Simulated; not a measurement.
Results of PBE (plane waves, PAW) for cubic perovskite CsHgCl3.

Settings: plane-wave cutoff 500 eV, scalar-relativistic PAW data made under PBE.

Computed at the level's own relaxed cell.

Q: Give the computed equilibrium volume per atom and lattice constant a.

A: 
equilibrium volume per atom: 31.43 Å³/atom
lattice constant a: 5.397 Å

Measured, for comparison: equilibrium volume per atom 31.67 Å³/atom (temperature not stated, no zero-point or thermal correction; as tabulated in Moreira and Dias (2007), arXiv:cond-mat/0703451). Computed (rounded) less measured: equilibrium volume per atom -0.8 %. A static lattice is as a rule a little smaller and stiffer than an uncorrected measurement, which narrows the difference in the equilibrium volume per atom and would widen misses of the other sign.

Note: the relaxation could not lower the start's symmetry, so the cell can be a saddle point above a distorted one.

Spin–orbit coupling is not included; it can shift volumes and moduli of such heavy elements.

Computed values are for the static lattice.

The result took roughly 60 core-seconds.
